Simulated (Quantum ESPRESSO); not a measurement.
Output of a Quantum ESPRESSO run (abridged):

```
     Message from routine setup:
     using ibrav=0 with symmetry is DISCOURAGED, use correct ibrav instead
     G-vector sticks info
     --------------------
     sticks:   dense  smooth     PW     G-vecs:    dense   smooth      PW
     Sum         379     313     91                29547    21223    3627

     bravais-lattice index     =            0
     lattice parameter (alat)  =       5.2605  a.u.
     unit-cell volume          =     618.6264 (a.u.)^3
     number of atoms/cell      =           12
     number of atomic types    =            2
     number of electrons       =        60.00
     number of Kohn-Sham states=           36
     kinetic-energy cutoff     =      40.0000  Ry
     charge density cutoff     =     200.0000  Ry
     scf convergence threshold =      1.0E-09
     mixing beta               =       0.7000
     number of iterations used =            8  plain     mixing
     Exchange-correlation= SLA  PW   PBE  PBE
                           (   1   4   3   4   0   0   0)

     crystal axes: (cart. coord. in units of alat)
               a(1) = (   1.000000   0.000000   0.000000 )
               a(2) = (  -0.500000   0.866025   0.000000 )
               a(3) = (   0.000000   0.000000   4.906958 )

     reciprocal axes: (cart. coord. in units 2 pi/alat)
               b(1) = (  1.000000  0.577350 -0.000000 )
               b(2) = (  0.000000  1.154701  0.000000 )
               b(3) = (  0.000000 -0.000000  0.203792 )

     ./be_pbe_v1.4.uspp.F.UPF
     Pseudo is Ultrasoft, Zval =  4.0
     Using radial grid of  769 points,  6 beta functions with:
     Q(r) pseudized with 10 coefficients,  rinner =    1.000   1.000   1.000
                                                       1.000   1.000

     ./o_pbe_v1.2.uspp.F.UPF
     Pseudo is Ultrasoft + core correction, Zval =  6.0
     Using radial grid of  737 points,  5 beta functions with:
   [... lines left out ...]
         5        Be     tau(   5) = (  0.6666667  0.3333333  0.1665000  )
         6        Be     tau(   6) = (  0.3333333  0.6666667  0.6665000  )
         7        O      tau(   7) = (  0.0000000  0.0000000  0.8746000  )
         8        O      tau(   8) = (  0.0000000  0.0000000  0.3746000  )
         9        O      tau(   9) = (  0.6666667  0.3333333  0.7078500  )
        10        O      tau(  10) = (  0.3333333  0.6666667  0.2078500  )
        11        O      tau(  11) = (  0.6666667  0.3333333  0.0415000  )
        12        O      tau(  12) = (  0.3333333  0.6666667  0.5415000  )

     number of k points=    16  Marzari-Vanderbilt smearing, width (Ry)=  0.0037
                       cart. coord. in units 2pi/alat
        k(    1) = (   0.0000000   0.0000000   0.0000000), wk =   0.0204082
        k(    2) = (   0.0000000   0.0000000  -0.1018961), wk =   0.0204082
        k(    3) = (   0.0000000   0.1649572   0.0000000), wk =   0.1224490
   [... 13 lines left out ...]

     Dense  grid:    29547 G-vectors     FFT dimensions: (  24,  24, 120)

     Smooth grid:    21223 G-vectors     FFT dimensions: (  24,  24, 108)

     Initial potential from superposition of free atoms

     starting charge      59.9991, renormalised to      60.0000
     Self-consistent Calculation

     iteration #  1     ecut=    40.00 Ry     beta= 0.70
     Davidson diagonalization with overlap

---- Real-time Memory Report at c_bands before calling an iterative solver
           108 MiB given to the printing process from OS
            55 MiB allocation reported by mallinfo(arena+hblkhd)
------------------
     ethr =  1.00E-02,  avg # of iterations =  2.0

     total energy              =    -364.09294207 Ry
     estimated scf accuracy    <       1.67645017 Ry

     iteration #  2     ecut=    40.00 Ry     beta= 0.70
     Davidson diagonalization with overlap

---- Real-time Memory Report at c_bands before calling an iterative solver
           144 MiB given to the printing process from OS
            64 MiB allocation reported by mallinfo(arena+hblkhd)
------------------
     ethr =  2.79E-03,  avg # of iterations =  2.0

     total energy              =    -364.59744721 Ry
     estimated scf accuracy    <       1.17024615 Ry

     iteration #  3     ecut=    40.00 Ry     beta= 0.70
   [... lines left out ...]
------------------
     ethr =  1.95E-03,  avg # of iterations =  2.0

     total energy              =    -364.78376894 Ry
     estimated scf accuracy    <       0.01331013 Ry

   [... 10 blocks of this kind left out ...]

     iteration # 14     ecut=    40.00 Ry     beta= 0.70
     Davidson diagonalization with overlap

---- Real-time Memory Report at c_bands before calling an iterative solver
           154 MiB given to the printing process from OS
            70 MiB allocation reported by mallinfo(arena+hblkhd)
------------------
     ethr =  7.59E-10,  avg # of iterations =  1.5

     total energy              =    -364.78997992 Ry
     estimated scf accuracy    <       0.00000013 Ry

     iteration # 15     ecut=    40.00 Ry     beta= 0.70
     Davidson diagonalization with overlap

---- Real-time Memory Report at c_bands before calling an iterative solver
           154 MiB given to the printing process from OS
            70 MiB allocation reported by mallinfo(arena+hblkhd)
------------------
     ethr =  2.16E-10,  avg # of iterations =  2.0
     End of self-consistent calculation

          k = 0.0000 0.0000 0.0000 (  2655 PWs)   bands (ev):

   -91.7051 -91.7050 -91.6636 -91.6636 -91.6502 -91.6502 -12.8944 -12.6070
   -12.5525 -11.8674 -11.8239 -11.4024  -0.4904   0.6910   0.7561   3.3707
     3.4137   4.2946   4.2946   4.4503   4.4503   4.5086   4.5086   4.8588
     4.8588   4.8946   4.8946   5.0888   5.0918   5.0918  11.6865  12.8523
    12.9590  14.7694  14.9391  15.9311

     occupation numbers
     1.0000   1.0000   1.0000   1.0000   1.0000   1.0000   1.0000   1.0000
     1.0000   1.0000   1.0000   1.0000   1.0000   1.0000   1.0000   1.0000
     1.0000   1.0000   1.0000   1.0000   1.0000   1.0000   1.0000   1.0000
     1.0000   1.0000   1.0000   1.0000   1.0000   1.0000   0.0000   0.0000
     0.0000   0.0000   0.0000   0.0000

          k = 0.0000 0.0000-0.1019 (  2620 PWs)   bands (ev):

   -91.7049 -91.7049 -91.6634 -91.6634 -91.6500 -91.6500 -12.8135 -12.8135
   -12.2329 -12.2329 -11.5275 -11.5275  -0.1675  -0.1675   1.9928   1.9928
     4.3420   4.3420   4.3420   4.3420   4.5858   4.5858   4.6741   4.6741
     4.6741   4.6741   5.0333   5.0333   5.0333   5.0333  12.0546  12.0546
    13.8970  13.8970  15.6181  15.6181

     occupation numbers
     1.0000   1.0000   1.0000   1.0000   1.0000   1.0000   1.0000   1.0000
     1.0000   1.0000   1.0000   1.0000   1.0000   1.0000   1.0000   1.0000
     1.0000   1.0000   1.0000   1.0000   1.0000   1.0000   1.0000   1.0000
     1.0000   1.0000   1.0000   1.0000   1.0000   1.0000   0.0000   0.0000
     0.0000   0.0000   0.0000   0.0000

   [... 14 blocks of this kind left out ...]

     the Fermi energy is    10.2581 ev

!    total energy              =    -364.78997993 Ry
     estimated scf accuracy    <          2.1E-10 Ry
     smearing contrib. (-TS)   =       0.00000000 Ry
     internal energy E=F+TS    =    -364.78997993 Ry

     The total energy is F=E-TS. E is the sum of the following terms:
     one-electron contribution =    -145.03196133 Ry
     hartree contribution      =      78.25020027 Ry
     xc contribution           =     -74.90580748 Ry
     ewald contribution        =    -223.10241140 Ry

     convergence has been achieved in  15 iterations

     Forces acting on atoms (cartesian axes, Ry/au):

     atom    1 type  1   force =     0.00000000   -0.00000000   -0.00248899
     atom    2 type  1   force =     0.00000000    0.00000000   -0.00248899
     atom    3 type  1   force =     0.00000000   -0.00000000    0.00178754
     atom    4 type  1   force =     0.00000000   -0.00000000    0.00178754
     atom    5 type  1   force =     0.00000000    0.00000000    0.00096701
     atom    6 type  1   force =     0.00000000   -0.00000000    0.00096701
     atom    7 type  2   force =     0.00000000    0.00000000    0.00039069
     atom    8 type  2   force =    -0.00000000    0.00000000    0.00039069
     atom    9 type  2   force =     0.00000000   -0.00000000    0.00101167
     atom   10 type  2   force =    -0.00000000    0.00000000    0.00101167
     atom   11 type  2   force =     0.00000000    0.00000000   -0.00166793
     atom   12 type  2   force =    -0.00000000    0.00000000   -0.00166793

     Total force =     0.005345     Total SCF correction =     0.000013

          total   stress  (Ry/bohr**3)                   (kbar)     P=     -152.16
  -0.00100978  -0.00000000   0.00000000         -148.54       -0.00        0.00
  -0.00000000  -0.00100978   0.00000000           -0.00     -148.54        0.00
  -0.00000000   0.00000000  -0.00108349           -0.00        0.00     -159.39

   JOB DONE.
```

**Question.** What input produced this log?

**Answer.** Other spellings and defaults could give the same log, and not every line can be read from it. The input that was run (DFT, PBE, plane waves, GBRV 1.5 ultrasoft (PBE) pseudopotentials):

```fortran
&control
 calculation = 'scf',
 prefix = 'BeO',
 outdir = './tmp/',
 pseudo_dir = './',
 verbosity = 'high',
 tprnfor = .true.,
 tstress = .true.,
/
&system
 ibrav = 0,
 nat = 12,
 ntyp = 2,
 ecutwfc = 40,
 ecutrho = 200,
 occupations = 'smearing',
 smearing = 'marzari-vanderbilt',
 degauss = 0.0036749,
/
&electrons
 conv_thr = 1.0d-9,
/
ATOMIC_SPECIES
Be     9.0122  be_pbe_v1.4.uspp.F.UPF
O     15.9990  o_pbe_v1.2.uspp.F.UPF
ATOMIC_POSITIONS angstrom
Be    0.000000000    0.000000000    0.000000000
Be    0.000000000    0.000000000    6.829862500
Be    1.391873071    0.803598292   11.381965856
Be    0.000000000    1.607196585    4.552103356
Be    1.391873071    0.803598292    2.274344212
Be    0.000000000    1.607196585    9.104206712
O     0.000000000    0.000000000   11.946795485
O     0.000000000    0.000000000    5.116932985
O     1.391873071    0.803598292    9.669036341
O     0.000000000    1.607196585    2.839173841
O     1.391873071    0.803598292    0.566878587
O     0.000000000    1.607196585    7.396741087
K_POINTS automatic
7 7 2  0 0 0
CELL_PARAMETERS angstrom
   2.783746142     0.000000000     0.000000000
  -1.391873071     2.410794877     0.000000000
   0.000000000     0.000000000    13.659725000
```

The starting cell was generated: these elements placed on a structure prototype, without a prior relaxation; it need not be a known phase or ordering of this composition. Its lattice was rescaled by a random factor within 2.5 % of one. With a pressure of about -15 GPa the cell is away from its equilibrium volume at this level.
